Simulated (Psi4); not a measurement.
Psi4 1.11, HF/def2-svp: Cr(NH)2(Cl)(NMe2) (C[N](C)[Cr](=[NH])(=[NH])[Cl]), 15 atoms. The geometry is a generated start, not checked to be a minimum at this level.

```yaml
task: energy
method: scf
basis: def2-svp
guess: auto, which took SAD (default)
diis_max_vecs: 10 (default)
scf_initial_accelerator: adiis (default)
e_convergence: 1e-06 (default)
d_convergence: 1e-06 (default)
basis_functions: 159
```

Hardware: Intel Xeon 6 (Granite Rapids), 96 cores on 1 socket, 2 hardware threads a core, 3 L3 cache groups, 3 NUMA nodes.

Times are wall-clock medians of two to five runs, from launch to exit, with nothing else on the machine. Processes are pinned to neighbouring cores unless said otherwise. Build: conda-forge: OpenMP (LLVM), MKL, Libint2. Other compilers and libraries give other times. Scratch files lie in a memory file system.

All on 32 threads. Base settings, kept where nothing else is said: memory = 64 GB, scf_type = df (default) (screening, ints_tolerance, incfock, df_scf_guess not set). The candidates, on 32 cores each, agree within 1.0 meV/atom in energy:
A. the base settings
B. scf_type = direct, screening = csam (default), ints_tolerance = 1e-12 (default), incfock = true, df_scf_guess = true (default)
C. scf_type = dfdirj+link, screening = csam (default), ints_tolerance = 1e-12 (default), incfock = true
D. scf_type = direct, screening = none, ints_tolerance = 1e-12, incfock = false (default), df_scf_guess = true (default)
E. scf_type = direct, screening = csam, ints_tolerance = 1e-08, incfock = false (default), df_scf_guess = true (default)
F. scf_type = direct, screening = schwarz, ints_tolerance = 1e-12, incfock = false (default), df_scf_guess = true (default)
G. memory = 1 GB
H. scf_type = direct, screening = csam (default), ints_tolerance = 1e-12 (default), incfock = false (default), df_scf_guess = false

Which choice gives the shortest wall time?

G and A, at 3.8 s, level within 8 % or the scatter of repeats. At the other end C takes 2.2× as long.

```json
[
 {"candidate": "G", "wall time": "3.8 s", "repeats": "2 runs within 2 %", "SCF iterations": "30"},
 {"candidate": "A", "wall time": "3.8 s", "repeats": "2 runs within 1 %", "SCF iterations": "30"},
 {"candidate": "E", "wall time": "4.4 s", "repeats": "2 runs within 1 %", "SCF iterations": "—"},
 {"candidate": "F", "wall time": "4.5 s", "repeats": "2 runs within 1 %", "SCF iterations": "—"},
 {"candidate": "B", "wall time": "4.5 s", "repeats": "2 runs within 1 %", "SCF iterations": "—"},
 {"candidate": "D", "wall time": "4.8 s", "repeats": "2 runs within 1 %", "SCF iterations": "—"},
 {"candidate": "H", "wall time": "7.6 s", "repeats": "2 runs within 1 %", "SCF iterations": "30"},
 {"candidate": "C", "wall time": "8.6 s", "repeats": "2 runs within 1 %", "SCF iterations": "30"}
]
```

From the slowest to the fastest: The largest move is in J and K builds (JK): 5.3 s to 0.73 s. What the program resolved moves too: JK builder from CompositeJK and LinK to MemDFJK. Launch, exit and the like take 1.1 s of the 3.8 s.
